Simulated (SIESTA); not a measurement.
Worked example: self-consistent single point of InN (P1, 4 atoms in the cell) in SIESTA.

Method of the run: GGA PBE, numerical atomic orbitals DZP, PseudoDojo PBE standard norm-conserving potentials (rewritten from UPF to PSML) (SIESTA 5.4.2).

The change in words: atoms moved at random. Reference geometry:
```
InN
1.0
    3.55879     0.00000     0.00000
   -1.77939     3.08200     0.00000
    0.00000     0.00000     5.74575
In N
2 2
Direct
  0.66667   0.33333   0.50048
  0.33333   0.66667   0.00048
  0.66667   0.33333   0.87952
  0.33333   0.66667   0.37952
```

Reference input (self-consistent single point, DFT, GGA PBE, numerical atomic orbitals DZP, PseudoDojo PBE standard norm-conserving potentials (rewritten from UPF to PSML)): XC.functional = GGA; XC.authors = PBE; potentials = PseudoDojo PBE standard; PAO.BasisSize = DZP; PAO.EnergyShift = 0.01 Ry; MeshCutoff = 400 Ry; kgrid.MonkhorstPack = 7 7 4; OccupationFunction = FD; ElectronicTemperature = 1160.45 K; MaxSCFIterations = 150; SCF.Mixer.Method = Broyden; SCF.Mixer.Weight = 0.1. This run's input differs from it in these lines:

```diff
@@ -18,6 +18,6 @@
 %block AtomicCoordinatesAndAtomicSpecies
-     1.779394779    1.027331973    2.875630458  1
-    -0.000001779    2.054667027    0.002757958  1
-     1.779394779    1.027331973    5.053497642  2
-    -0.000001779    2.054667027    2.180625142  2
+     1.895192338    1.087588135    2.908375458  1
+    -0.028297687    2.009509578    0.031659055  1
+     1.741824676    0.979215804    4.960083320  2
+    -0.049933326    2.087684483    2.212393367  2
 %endblock AtomicCoordinatesAndAtomicSpecies
```

Log, with long lists cut:

```
        iscf     Eharris(eV)        E_KS(eV)     FreeEng(eV)     dDmax    Ef(eV) dHmax(eV)
   scf:    1    -4156.421658    -4171.566512    -4171.566763  1.694946 -6.151193  9.463431
   scf:    2    -4178.315339    -4175.181067    -4175.182423  0.044047 -5.751256  6.296103
   scf:    3    -4179.282038    -4178.285811    -4178.289969  0.099159 -4.714173  1.536035
   scf:    4    -4178.389255    -4178.347223    -4178.351418  0.050508 -4.867008  0.621569
   scf:    5    -4178.367364    -4178.359135    -4178.363321  0.027019 -4.881375  0.221713
   [... 4 lines left out ...]
   scf:   10    -4178.362910    -4178.362905    -4178.367063  0.000911 -4.842471  0.001130
   scf:   11    -4178.362906    -4178.362906    -4178.367063  0.000077 -4.842303  0.001059
   scf:   12    -4178.362906    -4178.362906    -4178.367063  0.000011 -4.842276  0.000871
   scf:   13    -4178.362906    -4178.362906    -4178.367063  0.000010 -4.842257  0.000711
SCF Convergence by DM+H criterion
max |DM_out - DM_in|         :     0.0000096549
max |H_out - H_in|      (eV) :     0.0007105243
SCF cycle converged after 13 iterations

Using DM_out to compute the final energy and forces

siesta: E_KS(eV) =            -4178.3629

siesta: E_KS - E_eggbox =     -4178.3629

siesta: Atomic forces (eV/Ang):
     1   -1.898157   -0.751162   -0.794486
     2   -0.027343    0.042185   -0.326280
     3    0.012653    0.020229    1.929592
     4    1.912186    0.687801   -0.807497
   Tot   -0.000660   -0.000947    0.001329
   Max    1.929592
   Res    1.057233    sqrt( Sum f_i^2 / 3N )
   Max    1.929592    constrained

Stress tensor Voigt[x,y,z,yz,xz,xy] (kbar):      -52.12      -31.64      -94.57       16.91       36.35      -41.97
(Free)E + p*V (eV/cell)    -4176.0288
   [... lines left out ...]
siesta: FreeEng =     -4178.367063
   [... lines left out ...]
siesta:    -0.032533   -0.026196    0.022688
siesta:    -0.026197   -0.019750    0.010557
siesta:     0.022689    0.010557   -0.059027

siesta: Cell volume =         63.020336 Ang**3

siesta: Pressure (static):
siesta:                Solid            Molecule  Units
siesta:           0.00040410          0.00025919  Ry/Bohr**3
siesta:           0.03710321          0.02379732  eV/Ang**3
siesta:          59.44589561         38.12751754  kBar
```

The run converged in 13 iterations. Against the reference run the free energy rises by 69.6 meV/atom, the pressure goes from 4.29 to 5.94 GPa and the largest force goes from 0.006 to 2.191 eV/Å.

The starting cell comes from a database of computed structures (which also holds hypothetical and non-ambient phases and stackings), without a prior relaxation at this level. Its lattice was rescaled by a random factor within 2.5 % of one. For this run, on top of that: atoms moved at random. Values carry the incompleteness of an atom-centred basis. With a pressure of about 6 GPa the cell is away from its equilibrium volume at this level. Forces in this geometry exceed 1 eV/Å. The run gives no clean gap (levels at the Fermi energy touch, overlap or are partly filled at this smearing), which alone does not show that the compound is a metal.

Cost on one core of a shared machine: roughly 2 min.
